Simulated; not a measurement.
Data:

```yaml
crystal:
  lattice:
    - [0.00000, 2.04173, 2.04173]
    - [2.04173, 0.00000, 2.04173]
    - [2.04173, 2.04173, 0.00000]
  atoms:
    - { symbol: C, position: [0.00000, 0.00000, 0.00000] }
    - { symbol: Ti, position: [0.50000, 0.50000, 0.50000] }
```

No spin polarisation.

Calculations: PBE/PAW, no SOC. k-mesh 23×23×23 (Γ-centred); smearing 0.1 eV (Fermi–Dirac).

**Question.** Predict the band gap and pressure.

**Answer.** The band gap is zero and the pressure comes out as 63.5 GPa.

No symmetry-breaking start was tried, so stability is untested. So far from ambient conditions the real material may have changed phase. Run without spin polarisation: TiC.
